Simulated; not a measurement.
Subject: the formation energy of the neutral V_O in ZnO (wurtzite, P6₃mc). Reaction: Zn (hcp) + 53 ZnO (wurtzite) → cell A.

Cell A: a supercell of 108 sites of ZnO (wurtzite, P6₃mc) with one empty O site amid 4 Zn; spin state with PBE: run without spin, k-point mesh 3×3×2.
```xyz
107
Lattice="9.8382 0.0000 0.0000 -4.9191 8.5201 0.0000 0.0000 0.0000 15.8797" Properties=species:S:1:pos:R:3 pbc="T T T"
Zn     1.6397     0.9465     2.6510
Zn    -0.0002     1.8957     0.0111
O      1.6397     0.9472     4.6606
O     -0.0003     1.9033     2.0239
Zn     1.6397     0.9524     7.9433
Zn     0.0034     1.8966     5.3022
O      1.6397     0.9459     9.9459
O      0.0079     1.9288     7.3117
Zn     1.6397     0.9521    13.2284
Zn    -0.0001     1.9061    10.5659
O      1.6397     0.9511    15.2411
O     -0.0005     1.8979    12.5782
Zn     0.0151     3.7954     2.6858
Zn    -1.6377     4.7321     0.0111
O      0.0365     3.8078     4.7044
O     -1.6313     4.7281     2.0239
Zn     0.1298     3.8617     7.8781
Zn    -1.6351     4.7347     5.3022
O      0.0185     3.7974     9.8941
O     -1.6050     4.7225     7.3117
Zn    -0.0027     3.7852    13.2363
Zn    -1.6287     4.7269    10.5659
O      0.0000     3.7867    15.2423
O     -1.6360     4.7307    12.5782
Zn    -1.6398     6.6268     2.6510
Zn    -3.2794     7.5734    -0.0055
O     -1.6393     6.6265     4.6606
O     -3.2794     7.5734     2.0069
Zn    -1.6347     6.6239     7.9433
Zn    -3.2794     7.5734     5.2966
O     -1.6403     6.6271     9.9459
O     -3.2794     7.5734     7.3046
Zn    -1.6350     6.6240    13.2284
Zn    -3.2794     7.5734    10.5911
O     -1.6359     6.6245    15.2411
O     -3.2794     7.5734    12.5986
Zn     4.9190     0.9466     2.6523
Zn     3.2796     1.8957     0.0111
O      4.9157     0.9447     4.6646
O      3.2797     1.9033     2.0239
Zn     4.9185     0.9463     7.9362
Zn     3.2759     1.8966     5.3022
O      4.9189     0.9466     9.9406
O      3.2715     1.9288     7.3117
Zn     4.9155     0.9446    13.2287
Zn     3.2795     1.9061    10.5659
O      4.9161     0.9449    15.2413
O      3.2798     1.8979    12.5782
Zn     3.2643     3.7954     2.6858
Zn     1.6397     4.7334     0.0063
O      3.2429     3.8078     4.7044
O      1.6397     4.7334     2.0124
Zn     3.1496     3.8617     7.8781
Zn     1.6397     4.7334     5.5227
O      3.2609     3.7974     9.8941
Zn     3.2821     3.7852    13.2363
Zn     1.6397     4.7334    10.5958
O      3.2794     3.7867    15.2423
O      1.6397     4.7334    12.5921
Zn     1.6397     6.6093     2.6858
Zn     0.0022     7.5724     0.0111
O      1.6397     6.5846     4.7044
O      0.0088     7.5687     2.0239
Zn     1.6397     6.4769     7.8781
Zn     0.0011     7.5688     5.3022
O      1.6397     6.6054     9.8941
O      0.0268     7.5488     7.3117
Zn     1.6397     6.6298    13.2363
Zn     0.0111     7.5671    10.5659
O      1.6397     6.6267    15.2423
O      0.0041     7.5716    12.5782
Zn     8.1986     0.9466     2.6523
Zn     6.5588     1.8934    -0.0015
O      8.2018     0.9447     4.6646
O      6.5588     1.8934     2.0111
Zn     8.1991     0.9463     7.9362
Zn     6.5588     1.8934     5.2962
O      8.1987     0.9466     9.9406
O      6.5588     1.8934     7.2988
Zn     8.2021     0.9446    13.2287
Zn     6.5588     1.8934    10.5873
O      8.2015     0.9449    15.2413
O      6.5588     1.8934    12.5944
Zn     6.5588     3.7868     2.6523
Zn     4.9171     4.7321     0.0111
O      6.5588     3.7906     4.6646
O      4.9106     4.7281     2.0239
Zn     6.5588     3.7874     7.9362
Zn     4.9145     4.7347     5.3022
O      6.5588     3.7870     9.9406
O      4.8844     4.7225     7.3117
Zn     6.5588     3.7909    13.2287
Zn     4.9081     4.7269    10.5659
O      6.5588     3.7902    15.2413
O      4.9154     4.7307    12.5782
Zn     4.9192     6.6268     2.6510
Zn     3.2772     7.5724     0.0111
O      4.9186     6.6265     4.6606
O      3.2706     7.5687     2.0239
Zn     4.9141     6.6239     7.9433
Zn     3.2783     7.5688     5.3022
O      4.9197     6.6271     9.9459
O      3.2526     7.5488     7.3117
Zn     4.9144     6.6240    13.2284
Zn     3.2683     7.5671    10.5659
O      4.9153     6.6245    15.2411
O      3.2752     7.5716    12.5782
```

Reference: Zn (hcp, P6₃/mmc), 2 atoms in the cell, k-point mesh 30×30×12 on the run's own vectors. Conventional cell: a = 2.6474 Å, b = 2.6474 Å, c = 5.0189 Å, α = 90.00°, β = 90.00°, γ = 120.00°.

Reference: ZnO (wurtzite, P6₃mc), 108 atoms in the cell, the relaxed perfect crystal repeated, atoms not moved again, k-point mesh 3×3×2 on the run's own vectors.

Computed with an electronic-structure code (plane waves, PAW), the program's default PAW set, cutoff 420 eV, 500 eV for r2SCAN. The structures are at rest with PBE, within the held lattices; other levels are single points on them. HSE06 runs on coarser k-point meshes, mended by the PBE difference between the two meshes. Some cells are metallic or hold partly filled levels, where a hybrid on a coarse mesh is less sure. Neutral cells; Fermi-Dirac smearing of at most 0.10 eV in the solids, energies taken to zero width. The lattices are those relaxed with PBE, so at other levels the solids can be strained, which adds to the spread. Larger cells are relaxed from a start prepared with the learned potential CHGNet, on a coarser mesh till forces fall under 0.03 eV/Å, which some starts already meet. A dispersion term (D3(BJ), or D4 for r2SCAN) was computed beside these levels and is taken off wherever the name lacks it. The PAW files were made for PBE and serve at the other functionals too. Space groups of crystals are read within 0.01 Å. Nuclei at rest; no vibrational terms. No structure search was made; lower ones may exist. Values are for these cell sizes. Mesh and cell size may move defect energies by 0.1 eV or more. The value holds for the reservoirs listed; other chemical potentials shift it. Cell A has symmetry P3m1 within 0.02 Å and got no random move, so less symmetric positions, which may lie lower, weren't tried.

Problem. Estimate the value that r2SCAN returns for this input.

Solution. 1.16 eV, for Zn (hcp) + 53 ZnO (wurtzite) → cell A.

Problem. How does the value move with the functional?

Solution. 
```csv
Method,value (eV),less r2SCAN
HSE06,1.20,0.04
```

The levels shown span only 0.04 eV, too little to tell them apart.

The program is a first-principles code.
